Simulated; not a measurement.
**Effect of O on a La site (antisite) on LaAlO3**

Start from a 10-atom supercell of LaAlO3 (space group R-3c, No. 167; a = 5.413 Å, c = 13.193 Å (hexagonal axes)) at its relaxed geometry.

The change: a neutral O on a La site (antisite), atoms relaxed at fixed cell, starting from a slightly rattled geometry.

Calculations: PBE, PAW, 420 eV (no spin-orbit coupling). Γ-centred 6×6×6 mesh, Fermi–Dirac width 0.01 eV.

```json
[
 {"quantity": "pressure", "base": "0.0 GPa", "changed": "-4.7 GPa", "shift": "-4.7 GPa"},
 {"quantity": "largest displacement of a host atom from its site in the perfect cell", "base": "–", "changed": "0.22 Å", "shift": "–"}
]
```

Final structure:

```
CELL_PARAMETERS angstrom
      2.70656     1.56263     4.39782
     -2.70656     1.56263     4.39782
      0.00000    -3.12526     4.39782
ATOMIC_POSITIONS crystal
  O  0.18250 0.29981 0.30004
  La 0.75911 0.74552 0.74342
  Al 0.00866 0.99624 0.99412
  Al 0.50839 0.49577 0.49369
  O  0.75766 0.74696 0.24475
  O  0.25755 0.74592 0.74373
  O  0.75736 0.24652 0.74515
  O  0.25876 0.24584 0.74329
  O  0.76018 0.24593 0.24376
  O  0.25905 0.74562 0.24344
```

Cost of the whole job for the changed cell (relaxation, final SCF and bands): roughly 14 core-minutes.

The magnetic state is the one reached from the starting moments; the real material's order can differ, and small cells can't hold many antiferromagnetic ones. In so small a cell the defect repeats every few ångströms: this is an ordered compound, not a dilute defect. The mesh was chosen for an insulator and is coarse for the gapless case. The defect cell is spin-polarised and ends with 5.0 μB.
